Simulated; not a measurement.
Worked example: relaxation of the atoms of a (101) slab of ZrSe2 (cut from a parent of space group no. 164; 6 atoms in the cell).

Computed with PBE (plane waves, PAW).

The change in words: atoms moved at random; relax: default → atoms; relax.f_tol: default → 0.03 eV/Å. Reference geometry:
```yaml
crystal:
  lattice:
    - [3.81115, 0.00000, 0.00000]
    - [1.90558, 7.20087, 0.00000]
    - [0.00000, 0.00000, 14.62730]
  atoms:
    - { symbol: Zr, position: [0.60761, 0.96086, 0.45491] }
    - { symbol: Zr, position: [0.24510, 0.73734, 0.65589] }
    - { symbol: Se, position: [0.20556, 0.84457, 0.34412] }
    - { symbol: Se, position: [0.45266, 0.29246, 0.37589] }
    - { symbol: Se, position: [0.78433, 0.62015, 0.54418] }
    - { symbol: Se, position: [0.07814, 0.06544, 0.57134] }
```

Reference input (self-consistent single point, DFT, PBE, plane waves, default PAW files): kpoints.mp_grid.grid = 5 3 1; hamiltonian.xc = pbe; hamiltonian.pseudopotentials = {kind: paw} (the program's default PAW files); scf.occupations.method = gaussian; scf.occupations.width = 0.136 eV. This run's input differs from it in these lines:

Input:
```diff
@@ -6,8 +6,8 @@
   atoms:
-    - { symbol: Zr, position: [0.60761400, 0.96086500, 0.45491100] }
-    - { symbol: Zr, position: [0.24510300, 0.73734300, 0.65589400] }
-    - { symbol: Se, position: [0.20555600, 0.84457400, 0.34411900] }
-    - { symbol: Se, position: [0.45266000, 0.29246100, 0.37588800] }
-    - { symbol: Se, position: [0.78432800, 0.62015400, 0.54417800] }
-    - { symbol: Se, position: [0.07813900, 0.06544300, 0.57133600] }
+    - { symbol: Zr, position: [0.60548600, 0.95488100, 0.45495200] }
+    - { symbol: Zr, position: [0.25528600, 0.73464800, 0.65763900] }
+    - { symbol: Se, position: [0.20157800, 0.84511500, 0.34400100] }
+    - { symbol: Se, position: [0.45020900, 0.29256800, 0.37547100] }
+    - { symbol: Se, position: [0.78248600, 0.62538400, 0.54220200] }
+    - { symbol: Se, position: [0.07835400, 0.06824300, 0.57206100] }
 kpoints:
@@ -23,2 +23,4 @@
     width: 0.136
+relax:
+  f_tol: 0.03
 output:
```

The program printed (abridged):

```
   [... SCF lines of the steps left out ...]
--- Relaxed structure (19 steps of the walk, 19 accepted, 0 SCFs on fresh bases) ---
  F+E_penalty+E_count = -30250.67472155 eV   max|allowed force component| = 1.438e-2 eV/Å
  atoms:
    - { symbol: Zr, position: [0.5755535215089586, 1.0600283101242474, 0.46051214000870877] }
    - { symbol: Zr, position: [0.28382561639406434, 0.6440790065260631, 0.5170135947267159] }
    - { symbol: Se, position: [0.17244737487568246, 0.866192152473172, 0.3651008178936347] }
    - { symbol: Se, position: [0.41518151161338035, 0.380462348945163, 0.3940528319289812] }
    - { symbol: Se, position: [0.8269424138713017, 0.5578480559828748, 0.6224266080638187] }
    - { symbol: Se, position: [0.0994485617366131, 0.012229125948480203, 0.5872200073781413] }
```

The run converged, but to a strongly rearranged structure: the outermost Zr atom sank into the slab, and both Zr atoms now lie between Se atoms on either side. The gap below belongs to this thin rebuilt layer, not to a bulk-like (101) surface.

Summary of the result:
* **Free energy E − TS (on the zero of these files)**: -30250.675 eV
* **Gap on the k-point mesh**: 0.68 eV
* **Pressure averaged over the cell with its vacuum**: 0.06 GPa
* **Largest force (vector length)**: 0.015 eV/Å
* **Relaxation steps**: 19

The starting cell comes from a database of computed structures (which also holds hypothetical and non-ambient phases and stackings), without a prior relaxation at this level. The slab is cut from that crystal, and its faces start unrelaxed. Its atoms were displaced at random. For this run, on top of that: atoms moved at random. Spin polarisation is off, though cut faces can carry moments; a gap of a slab can lie between surface states. The two faces of this cut differ, and no dipole correction was used.

Cost on one core of a shared machine: roughly 3 min.
